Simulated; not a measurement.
Base system: Fe in the bcc (W type) structure (space group Im-3m, No. 229; a = 2.787 Å; ferromagnetic).

Computed with PBEsol/PAW, spin-orbit coupling left out.

Base values:

```
Quantity            Value
---------------  --------
Volume per atom  10.82 Å³
Band gap             zero
```

One thing is altered: full substitution Fe → Mn; the structure is relaxed again.

Tabulated Pauling electronegativity and covalent radius: Fe 1.83, 1.32 Å; Mn 1.55, 1.39 Å.

### Question
What does the calculation give for the volume per atom and band gap after the change?

### Answer
The volume per atom decreases by 0.36 Å³, from 10.82 Å³ to 10.46 Å³; the band gap stays zero.

Other magnetic orders, which the real material may have, were not ruled out. Stability against distortions was not tested. The base started in Fmmm and relaxed to Im-3m at this level. Real Mn is antiferromagnetic at low temperature and ambient pressure, an order that this cell doesn't hold. This is not the structure that Mn has at room temperature and ambient pressure.
